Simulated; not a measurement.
Base system: PbTiO3 (space group P4mm, No. 99; a = 3.8604 Å, c = 4.2601 Å).

Modification: cell and atoms relaxed at a pressure of 1.8 GPa.

Levels (PAW): PBEsol (420 eV, no spin-orbit coupling); r2SCAN (500 eV, no spin-orbit coupling); HSE06 (420 eV, spin-orbit coupling left out).

One geometry, relaxed with PBEsol, under each level:

```json
[
 {"level": "PBEsol", "band gap": "1.63 eV", "lowest conduction level above the VBM at special points": "Z 1.63 eV; Γ 1.64 eV; X 2.73 eV; R 3.08 eV", "pressure": "18.0 kbar"},
 {"level": "r2SCAN", "band gap": "?", "lowest conduction level above the VBM at special points": "?", "pressure": "?"},
 {"level": "HSE06", "band gap": "2.84 eV", "lowest conduction level above the VBM at special points": "Z 2.84 eV; Γ 2.84 eV; X 3.92 eV", "pressure": "–"}
]
```

Task: Give the withheld r2SCAN results.

Result: 
- r2SCAN, band gap: 1.98 eV
- r2SCAN, lowest conduction level above the VBM at special points: Z 1.98 eV; Γ 1.98 eV; X 3.05 eV; R 3.39 eV
- r2SCAN, pressure: 40.1 kbar

Single points use the geometry relaxed with PBEsol. Their cutoffs differ, which shifts pressures a little. HSE06 gaps are upper bounds (no full band path). Spin-orbit coupling, missing from the scalar runs, can matter with Pb. Load acts through the strain it causes; cell and atoms are relaxed under it. Stability against distortions was not tested. The final runs are not spin-polarised.
